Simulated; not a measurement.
AlB2-type ErSi₂ (an idealised cell with every silicon site filled, taken from a computed entry; the real AlB2-type silicide has silicon vacancies, so its lattice parameters differ) was calculated with r²SCAN (plane waves, PAW).

Settings: plane-wave cutoff 500 eV, 12×12×10 k mesh (along the axes of the cell as run), Fermi–Dirac smearing 0.05 eV, spin-polarised start, scalar-relativistic PAW data made under PBE.

Computed at the level's own relaxed cell.

Predict the equilibrium volume per atom, equilibrium lattice constant a and lattice parameter c.


- equilibrium volume per atom: 18.60 Å³/atom
- equilibrium lattice constant a: 4.058 Å
- lattice parameter c: 3.912 Å

Note: the magnetic order (ferromagnetic, one Er per cell) was assumed, not searched for or taken from measurement; the relaxation could not lower the start's symmetry, so the cell can be a saddle point above a distorted one; the 4f shell is treated without U or exact exchange, so its levels and filling can be wrong.

Spin–orbit coupling is not included.

The computed numbers hold no vibrational or temperature effects.

The program is a code for electronic structure.
